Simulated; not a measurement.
Input for Hf-slab alone, frozen as in the stack:

Input:
```yaml
crystal:
  lattice:
    - [3.207047214, 0.0, 0.0]
    - [-1.603523607, 2.777384359, 0.0]
    - [0.0, 0.0, 28.6]
  atoms:
    - { symbol: Hf, position: [0.666666667, 0.333333333, 0.413910975] }
    - { symbol: Hf, position: [0.0, 0.0, 0.501981595] }
    - { symbol: Hf, position: [0.666666667, 0.333333333, 0.591605687] }
    - { symbol: Hf, position: [0.0, 0.0, 0.674122912] }
  symmetry: { detect: true }
basis:
  ecutwfc: 420
  ecutrho_ratio: 4
  xc_grid: 2
kpoints:
  mp_grid: { grid: [15, 15, 1] }
hamiltonian:
  xc: pbe
  dispersion: d3bj
  pseudopotentials: { kind: paw }
scf:
  n_extra_bands: 21
  occupations: { method: fermi_dirac, width: 0.05 }
output:
  forces: true
  eigenvalues: true
efield:
  axis: 3
  dipole_correction: true
```

Computed with PBE+D3(BJ) (plane waves to 420 eV, PAW). No spin–orbit coupling. Its k-point mesh 15×15×1, Fermi–Dirac width 0.05 eV. A dipole correction is on.

### Question
What does the end of the output print (band table and long remarks left out, numbers rounded to eight decimals)?

### Answer
```
SCF converged after 10 iterations
Free energy (F): -62884.803252 eV
Harris-Foulkes:  -62884.803252 eV  (|F-HF|=3.49e-8)
Internal energy: -62884.752668 eV  (E = F + TS)
E sigma→0 (E₀):  -62884.777960 eV
Entropy (-TS):   -0.050584 eV (-12.646 meV/atom)
Fermi energy:    4.253504 eV
Dipole field:    D = 0.002567 V/Å  (p = 0.003614 e·Å, saw-weighted, corrected)
Work function:   Φ+ = 4.3322 eV   Φ− = 4.4056 eV
Levels:          The Fermi level and band energies are counted from a zero that moves with the ramp; work functions are not
--- Per-component energies (eV) ---
  E_band       = -1485.358359
  E_kinetic    = 1693.784801
  E_local      = -248588.479025  (includes V_loc(G=0)·N_el)
  E_nonlocal   = -4977.648918
  E_hartree    = 122880.095295
  E_xc         = -1198.146983
  E_vxc        = -1061.564910  (∫ρ·V_xc dr)
  E_paw        = -27710.700901  (= ΣΔE_a)
  E_vpaw       = 5688.381102  (= ΣTr[D̂ρ^β])
  E_aug_tail   = -0.000005  (compensation charges beyond the density's cutoff)
  E_efield     = 0.000005  (sawtooth field / dipole correction)
  E_vefield    = -0.010590  (∫n·V_field dr)
  E_ewald      = 95017.658319
  E_disp       = -1.315256  (pairwise vdW)
  E_smearing   = -0.050584  (= −TS)
  E_closure    = 0.000000  (closes the sum)
  Σ components = -62884.803252   (vs F -62884.803252, Δ=0.00e0)
--- Forces (eV/Å), atoms counted from 1 ---
  atom   1  Hf    0.00000000     0.00000000     0.75833931
  atom   2  Hf     0.00000000    0.00000000    -0.85779774
  atom   3  Hf    0.00000000     0.00000000     0.11998274
  atom   4  Hf     0.00000000    0.00000000    -0.02049186
  max |Σ_I F_I| component: 3.25e-5 eV/Å
```

Cost: very roughly 40 core-seconds.
